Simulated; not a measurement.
zinc blende AlAs, (001) cell, strained to GaP (held in plane at the lattice of GaP): strain -3.87 and -3.87 % in plane, +3.51 % along the normal after relaxing.

```xyz
4
Lattice="3.8939 0.0000 0.0000 0.0000 3.8939 0.0000 0.0000 0.0000 5.9296" Properties=species:S:1:pos:R:3 pbc="T T T"
Al     0.0000     0.0000     0.0000
As     1.9469     0.0000     1.4824
Al     1.9469     1.9469     2.9648
As     0.0000     1.9469     4.4472
```

Levels used, each named beside its values: PBE (plane waves to 420 eV, PAW); PBE with spin-orbit coupling (plane waves to 420 eV, PAW); HSE06 (plane waves to 420 eV, PAW). Geometries and values that name no level are of the first. Values not marked SOC have no spin–orbit coupling; PBE gaps are too small against experiment. Its k-point mesh 8×8×5, Fermi–Dirac width 0.01 eV. HSE06 ran on meshes of its own (5×5×4); its edges and gaps are taken over the mesh and over extra points off it, mostly where PBE has its edges.

All levels ran on one geometry.

```json
[
 {"level": "PBE", "mesh": "8×8×5", "gap (eV)": "1.18", "valence edge over the mean potential (eV)": "1.45", "conduction edge (eV)": "2.63"},
 {"level": "HSE06", "mesh": "5×5×4", "gap (eV)": "1.80", "valence edge over the mean potential (eV)": "1.01", "conduction edge (eV)": "2.81"},
 {"level": "PBE+SOC", "mesh": "8×8×5", "gap (eV)": "1.08", "valence edge over the mean potential (eV)": "1.55", "conduction edge (eV)": "2.63"}
]
```
